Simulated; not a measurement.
The complex W vacancy + S vacancy in monolayer 1H WS2 (the W site; S 2.42 Å away) and its isolated parts, neutral cells.

All values below come from PBE, PAW (plane waves to 420 eV). Cell and caveats: 48-site cell; 3×3×1 Γ-centred k-points; no spin–orbit coupling; energies good to tenths of an eV.

```csv
defect,charge,"E_f, elements as references (eV)"
W vacancy,0,6.56
S vacancy,0,2.83
```

**Question.** Is the neutral complex bound against its neutral isolated parts, and by how much?

**Answer.** The neutral complex has E_f = 7.57 eV: 6.56 + 2.83 − (7.57) = 1.82 eV, bound.
